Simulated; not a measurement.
Functionals compared on OH on the 1x1 (11-20) surface of corundum (cut with top plane 3 O), one in a 1x1 cell, started at the site 'over O at depth 1.5 Å', in the program (plane waves, PAW). The structure was relaxed with PBE; the other rows are single points on it, each with its references at the same level. Cutoff 420 eV (500 eV for r2SCAN). The points keep PBE's geometry, so the relaxation of a polaron and the settling of charge on one site are left out.

Host crystal: corundum, with a band gap (PBE, scalar-relativistic without spin-orbit coupling).

Model: 32-atom slab, 6.6 Å thick at the start under the adsorbate (thin: gaps and levels are the slab's own), 4x3x1 mesh, Fermi-Dirac 0.01 eV, dipole correction, 13 atoms held, the rest relaxed; no symmetry held; spin-polarised, ending with about 1.0 μB a cell, the one unpaired spin of its odd electron count; orders that need a larger cell were not tried, no spin-orbit, no U, no dispersion correction. The slab shows no gap over 0.04 eV on its mesh. At the end it is bonded to 2 Al. In PBE it is, or lies within 0.03 eV of, the lowest of the starts that converged. These notes are the PBE run's. RPBE: The program's check for a lower electronic state was not made. r2SCAN: The program's check for a lower electronic state was not made. Adsorption energies are against H2O(g) − ½ H2(g). A negative adsorption energy means that the adsorbate is more stable on the surface than in its reference.

```tsv
functional	adsorption energy (eV)	work function of the top face (eV)	rough cost of the single point
PBE	0.76	6.31	–
RPBE	0.94	6.15	around 5 core-minutes (rough)
r2SCAN	0.45	6.06	very roughly 15 core-minutes
```

The program is a code for electronic structure.
